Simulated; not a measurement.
Cell and atoms of amorphous silicon (Si64):

```xyz
64
Lattice="10.5239 -0.1701 0.1561 -0.1701 10.6218 -0.1886 0.1561 -0.1886 11.6145" Properties=species:S:1:pos:R:3 pbc="T T T"
Si     8.8421     5.3717     0.7135
Si     0.2720     8.7278    11.3441
Si     6.9831     2.8457     4.1755
Si     6.8452     5.1103     4.7558
Si    10.4263     0.9552     7.0379
Si     8.9868     5.8928     5.4146
Si     5.4573     0.5436     1.2997
Si     0.9881     7.7704     7.4053
Si     3.4367     3.6192     7.8358
Si     9.4250     3.1515    11.2575
Si     5.1673     0.4467     9.2527
Si     2.9923     1.5139     4.3615
Si     6.3899     5.3671     1.1792
Si     7.4859     2.9568     9.8391
Si     9.2240     2.3943     3.5081
Si     6.3432     9.1588     8.7741
Si     5.0582     1.9847     3.1490
Si     8.1065     8.9489     7.3081
Si     7.0272     8.5694     3.3736
Si    10.1231     3.9768     7.8682
Si     6.9169     1.6708     6.1873
Si     1.6698     1.5484     0.1417
Si     3.6932     5.5540     3.3348
Si     3.0083    10.4069     0.7384
Si     5.6912     1.8151    11.0253
Si     4.5692     3.8997     1.8778
Si     7.4035    10.0726     5.2880
Si     8.1447     6.5658     7.5049
Si     2.8443    10.2229     8.6176
Si     2.1302    10.2940     2.9305
Si     4.0200     8.7783     3.0834
Si     9.6011     0.5463     4.8968
Si     6.6005     5.0864     8.8311
Si     1.9320     3.6144     4.6962
Si     9.3411    10.1307     1.2866
Si     1.9392     7.0619     2.8119
Si     5.8523     6.5539     3.1856
Si    10.2891     9.5966     7.9938
Si     3.0362     7.8856     8.5475
Si     1.3987     2.9112     6.9038
Si     2.7463     4.4381     9.9783
Si     5.7027     6.2193    10.7890
Si     0.7364     3.2667     9.6232
Si     7.1161     8.0744    10.7749
Si     5.0110     7.7823     7.2946
Si     3.3022     0.3221     6.4626
Si    10.3881     9.5921     3.3465
Si    10.0760     6.1490     8.6989
Si     3.6505     2.9520    11.5296
Si     3.2620     5.2663     5.7787
Si     3.3627     6.6675    10.5334
Si     4.9185     1.7642     7.3457
Si     2.1808     8.1935     0.6165
Si     1.0338    -0.1532    10.0399
Si     5.5171     5.5182     6.7127
Si     7.0303     9.5462     1.2060
Si     8.5299     2.1955     7.8357
Si     2.1047     7.3141     5.3405
Si    10.2763     5.9140     2.5304
Si     9.9936     1.7951     1.2997
Si    10.3527     4.3060     4.2446
Si     9.2089     7.5994     3.7747
Si     3.9641     8.8627     5.4608
Si     9.2485     6.9544    10.7563
```

Method: PBE, scalar-relativistic without spin-orbit coupling (plane waves to 420 eV, PAW).

Preparation: random packing, a CHGNet melt and quench, and a DFT relaxation. The hot cell started wider than the set density and was brought back towards it in steps. It is the lowest in DFT energy of 2 quenches. It is a model cell: composition and starting density were chosen by hand, and all elements were melted together. No dispersion term was used. A short ab initio anneal came between quench and relaxation. Its density started from a set value of 2.29 and ended at 2.30 g/cm³. The quench (nominally 58 K/ps over its main leg) was far faster than any real one, so the model tends to hold more defects than a real film. Values belong to this one cell and scatter from quench to quench. Volume and shape were free in the relaxation. On a 2×2×2 Γ-centred mesh force components of up to 0.17 eV/Å stay, since the relaxation ran on one k-point at (1/4, 1/4, 1/4).

Neighbours within Si-Si 2.68 Å count as bonded.

### Question
Give the coordination numbers, mean bond lengths and angles.

### Answer

```json
{
 "Mean coordination of Si": "3.97 (1 with 2, 1 with 3, 61 with 4, 1 with 5)",
 "Mean Si-Si bond": "2.385 Å (spread 0.052 Å, 127 counted)",
 "Bond angle at Si": "mean 108.6°, spread 14.6°"
}
```

### Question
Which atoms depart from the most common coordination of their element?

### Answer
Si31 has 2 (Si63 2.38 Å, Si30 2.43 Å; Si36 at 2.71 Å just beyond); Si43 has 3 (Si41 2.35 Å, Si10 2.36 Å, Si20 2.39 Å); Si50 has 5 (Si34 2.38 Å, Si58 2.39 Å, Si55 2.45 Å, Si23 2.50 Å, Si9 2.64 Å).

### Question
What Bader charges do the atoms carry, from a run on one k-point at (1/4, 1/4, 1/4)?

### Answer
Means (range): Si +0.00 e (-0.11 to +0.10).
| atom | charge (e) |
|---|---|
| Si1 | +0.02 |
| Si2 | -0.03 |
| Si3 | +0.04 |
| Si4 | -0.03 |
| Si5 | +0.02 |
| Si6 | +0.01 |
| Si7 | +0.06 |
| Si8 | +0.03 |
| Si9 | -0.02 |
| Si10 | +0.07 |
| Si11 | -0.04 |
| Si12 | +0.04 |
| Si13 | -0.01 |
| Si14 | +0.03 |
| Si15 | +0.01 |
| Si16 | -0.01 |
| Si17 | +0.02 |
| Si18 | +0.04 |
| Si19 | +0.05 |
| Si20 | -0.11 |
| Si21 | +0.04 |
| Si22 | +0.02 |
| Si23 | -0.03 |
| Si24 | -0.04 |
| Si25 | +0.02 |
| Si26 | -0.00 |
| Si27 | -0.04 |
| Si28 | -0.04 |
| Si29 | -0.00 |
| Si30 | -0.07 |
| Si31 | +0.10 |
| Si32 | -0.05 |
| Si33 | -0.02 |
| Si34 | -0.10 |
| Si35 | -0.03 |
| Si36 | +0.00 |
| Si37 | +0.01 |
| Si38 | +0.02 |
| Si39 | -0.06 |
| Si40 | +0.09 |
| Si41 | +0.07 |
| Si42 | -0.01 |
| Si43 | -0.09 |
| Si44 | +0.00 |
| Si45 | -0.02 |
| Si46 | -0.03 |
| Si47 | +0.01 |
| Si48 | +0.02 |
| Si49 | -0.02 |
| Si50 | -0.11 |
| Si51 | +0.03 |
| Si52 | -0.03 |
| Si53 | +0.06 |
| Si54 | +0.06 |
| Si55 | -0.00 |
| Si56 | +0.04 |
| Si57 | -0.02 |
| Si58 | +0.06 |
| Si59 | -0.03 |
| Si60 | -0.00 |
| Si61 | +0.05 |
| Si62 | -0.04 |
| Si63 | -0.06 |
| Si64 | +0.02 |
